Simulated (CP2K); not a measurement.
## A self-consistent single point of TlI (P4mm, 2 atoms in the cell) with CP2K

Level of theory: CP2K 2026.2 with LDA (Pade form), GPW, DZVP-MOLOPT-SR-GTH basis, GTH-PADE potentials (GTH_POTENTIALS).

Input as run:

```
&GLOBAL
  PROJECT tli
  RUN_TYPE ENERGY_FORCE
  PRINT_LEVEL LOW
&END GLOBAL
&FORCE_EVAL
  METHOD Quickstep
  STRESS_TENSOR ANALYTICAL
  &DFT
    BASIS_SET_FILE_NAME BASIS_MOLOPT
    POTENTIAL_FILE_NAME GTH_POTENTIALS
    &QS
      METHOD GPW
      EPS_DEFAULT 1E-11
    &END QS
    &MGRID
      CUTOFF 500
      REL_CUTOFF 50
      NGRIDS 5
    &END MGRID
    &SCF
      SCF_GUESS ATOMIC
      EPS_SCF 1E-7
      MAX_SCF 100
      ADDED_MOS 5
      &DIAGONALIZATION
        ALGORITHM STANDARD
      &END DIAGONALIZATION
      &MIXING
        METHOD BROYDEN_MIXING
        ALPHA 0.3
        NBUFFER 12
      &END MIXING
    &END SCF
    &KPOINTS
      SCHEME MONKHORST-PACK 4 4 4
      GAMMA_CENTERED T
    &END KPOINTS
    &XC
      &XC_FUNCTIONAL PADE
      &END XC_FUNCTIONAL
    &END XC
    &PRINT
      &MO
        EIGENVALUES T
        OCCUPATION_NUMBERS T
        NDIGITS 8
        FILENAME mo
        &EACH
          QS_SCF 0
        &END EACH
        ADD_LAST NUMERIC
      &END MO
      &MULLIKEN OFF
      &END MULLIKEN
    &END PRINT
  &END DFT
  &SUBSYS
    &CELL
      A 4.25940100 0.00000000 0.00000000
      B 0.00000000 4.25940100 0.00000000
      C 0.00000000 0.00000000 4.25940100
      PERIODIC XYZ
    &END CELL
    &COORD
      Tl       0.00000000     0.00000000     0.05000111
      I        2.12970050     2.12970050     2.12970050
    &END COORD
    &KIND Tl
      BASIS_SET DZVP-MOLOPT-SR-GTH-q13
      POTENTIAL GTH-PADE-q13
    &END KIND
    &KIND I
      BASIS_SET DZVP-MOLOPT-SR-GTH-q7
      POTENTIAL GTH-PADE-q7
    &END KIND
  &END SUBSYS
  &PRINT
    &FORCES ON
    &END FORCES
    &STRESS_TENSOR ON
    &END STRESS_TENSOR
  &END PRINT
&END FORCE_EVAL
```

The program printed (abridged):

```
 GLOBAL| Method name                                                        CP2K
 GLOBAL| Project name                                                        tli
 GLOBAL| Run type                                                   ENERGY_FORCE

 TOTAL NUMBERS AND MAXIMUM NUMBERS

  Total number of            - Atomic kinds:                                   2
                             - Atoms:                                          2
                             - Shell sets:                                     2
                             - Shells:                                        12
                             - Primitive Cartesian functions:                 11
                             - Cartesian basis functions:                     44
                             - Spherical basis functions:                     38

  Maximum angular momentum of- Orbital basis functions:                        3
                             - Local part of the GTH pseudopotential:          0
                             - Non-local part of the GTH pseudopotential:      4

 SCF PARAMETERS         Density guess:                                    ATOMIC
                        max_scf:                                             100
                        max_diis:                                              4
                        eps_scf:                                        1.00E-07
                        eps_diis:                                       1.00E-01
                        eps_eigval:                                     1.00E-05
                        level_shift [a.u.]:                             0.000000
                        added MOs                                         5    0
                        Mixing method:                            BROYDEN_MIXING
                                                charge density mixing in g-space
                        No outer SCF

 Extrapolation method: initial_guess

 Number of electrons:                                                         20
 Number of occupied orbitals:                                                 10
 Number of molecular orbitals:                                                15

 Number of orbital functions:                                                 38
 Number of independent orbital functions:                                     38

 SCF WAVEFUNCTION OPTIMIZATION

  Step     Update method      Time    Convergence         Total energy    Change
     1 NoMix/Diag. 0.30E+00      -     2.02017420       -61.5252378276 -6.15E+01
     2 Broy./Diag. 0.30E+00      -     0.04616159       -61.6727978037 -1.48E-01
     3 Broy./Diag. 0.30E+00      -     0.05733474       -61.6116118553  6.12E-02
     4 Broy./Diag. 0.30E+00      -     0.00784277       -61.5813505021  3.03E-02
     5 Broy./Diag. 0.30E+00      -     0.00363978       -61.5681900889  1.32E-02
     6 Broy./Diag. 0.30E+00      -     0.00015508       -61.5684688322 -2.79E-04
     7 Broy./Diag. 0.30E+00      -     0.00019050       -61.5690803123 -6.11E-04
     8 Broy./Diag. 0.30E+00      -     0.00007106       -61.5690210096  5.93E-05
     9 Broy./Diag. 0.30E+00      -     0.00000159       -61.5688599275  1.61E-04
    10 Broy./Diag. 0.30E+00      -     0.00000055       -61.5688569787  2.95E-06
    11 Broy./Diag. 0.30E+00      -     0.00000052       -61.5688597904 -2.81E-06
    12 Broy./Diag. 0.30E+00      -     0.00000004       -61.5688609484 -1.16E-06

  *** SCF run converged in    12 steps ***

  Electronic density on regular grids:        -20.0000000000        0.0000000000
  Core density on regular grids:               19.9999999997       -0.0000000003
  Total charge density on r-space grids:       -0.0000000003
  Total charge density g-space grids:          -0.0000000003

  Overlap energy of the core charge distribution:               0.00000000000000
  Self energy of the core charge distribution:               -111.36333029800599
  Core Hamiltonian energy:                                     30.10499154783887
  Hartree energy:                                              28.41898223287835
  Exchange-correlation energy:                                 -8.72950443106519

  Total energy:                                               -61.56886094835397

 ENERGY| Total FORCE_EVAL ( QS ) energy [hartree]            -61.568861039990082

 FORCES| Atomic forces [hartree/bohr]
 FORCES|   Atom     x               y               z               |f|
 FORCES|      1  5.49859369E-13  5.50404381E-13  1.83570706E-04   1.83570706E-04
 FORCES|      2 -1.49392342E-13 -1.48808304E-13 -1.83794621E-04   1.83794621E-04
 FORCES| Sum     4.00467026E-13  4.01596077E-13 -2.23914411E-07
 FORCES| Total atomic force                                       2.23914411E-07

 STRESS| Analytical stress tensor [bar]
 STRESS|                        x                   y                   z
 STRESS|      x       -2.25402842998E+04   1.12321609028E-06   1.51550091481E-07
 STRESS|      y        1.12321609028E-06  -2.25402842991E+04   1.51213720502E-07
 STRESS|      z        1.51550091481E-07   1.51213720502E-07  -2.24710168592E+04
 STRESS| 1/3 Trace                                            -2.25171951527E+04
```

The run converged in 12 iterations.

The starting cell comes from a database of computed structures (which also holds hypothetical and non-ambient phases and stackings), without a prior relaxation at this level. Its lattice was rescaled by up to half a per cent. One atom was moved a little off its site on purpose. Values carry the incompleteness of an atom-centred basis.
